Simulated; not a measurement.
Partial pair distribution functions of a relaxed model of amorphous carbon (C72), broadened by 0.06 Å; density 2.31 g/cm³. Calculation: PBE, scalar-relativistic without spin-orbit coupling (plane waves to 420 eV, PAW). In the spin-polarised cell the level spacing at the Fermi energy can part levels of unlike spin.

A CHGNet melt-quench gave the starting glass, which DFT then relaxed. The hot cell started wider than the set density and was brought back towards it in steps. It is the lowest in DFT energy of 2 quenches. It is a model cell: composition and starting density were chosen by hand, and all elements were melted together. No dispersion term was used. A short ab initio anneal came between quench and relaxation. Its density started from a set value of 3.00 and ended at 2.31 g/cm³. Cooling (nominally 250 K/ps over its main leg) ran many orders faster than in experiment, which tends to leave more defects and strain. One small periodic cell is one sample of the glass; other quenches scatter about these values. The volume was held where the preparation left it, at a PBE pressure of 12.5 GPa. Stress components on the final sampling reach 19.9 GPa. On a 2×2×2 Γ-centred mesh force components of up to 0.27 eV/Å stay, since the relaxation ran on one k-point at (1/4, 1/4, 1/4).

```tsv
r (Å)	g C-C
1.15	0.00
1.25	0.35
1.35	3.79
1.45	4.79
1.55	1.26
1.65	0.17
1.75	0.05
1.85	0.00
1.95	0.00
2.05	0.02
2.15	0.07
2.25	0.60
2.35	2.06
2.45	2.74
2.55	1.44
2.65	0.94
2.75	0.94
2.85	0.76
2.95	0.65
3.05	0.70
3.15	0.60
3.25	0.50
3.35	0.58
3.45	0.64
3.55	0.88
3.65	1.30
3.75	1.32
3.85	1.05
3.95	0.79
4.05	0.97
4.15	1.23
4.25	1.17
```

Within 1.78 Å each C has 3.08 C neighbours on average.
